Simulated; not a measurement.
Formation energy of the bound charge states of C on the O site in monoclinic ZrO2 (start: the O(2,4-fold) site; 96-site cell, 2×2×2 shifted sampling) against the Fermi level, O-rich (Δμ(O) = 0.00 eV, Δμ(C) = -4.05 eV, bounded by CO2 (Pa-3); only phases computed here count, gases as isolated molecules at 0 K). These are PBE, PAW (plane waves to 420 eV) values and carry that method's errors.

Set-up: only charges from +1 to −2 were run, so a higher positive charge may lie lower near the valence band edge; 96-site cell; 2×2×2 shifted k-points; charged states image-corrected; finite-size errors of tenths of an eV; flagged in the runs: a host whose relaxation on this sampling wasn't shown to rest, a strain field that reaches the edge of the cell.

```tsv
E_F − E_VBM (eV)	q = +1	q = 0	q = −1	q = −2
0.00	12.16	13.15	14.56	16.20
0.42	12.58	13.15	14.13	15.35
0.85	13.01	13.15	13.71	14.50
1.27	13.43	13.15	13.28	13.65
1.70	13.86	13.15	12.86	12.80
2.12	14.28	13.15	12.43	11.95
2.55	14.71	13.15	12.01	11.10
2.98	15.13	13.15	11.58	10.25
3.40	15.56	13.15	11.16	9.40
```

Crossings of the lowest lines: (+1/0) at 1.00 eV; (0/−1) at 1.40 eV; (−1/−2) at 1.64 eV.
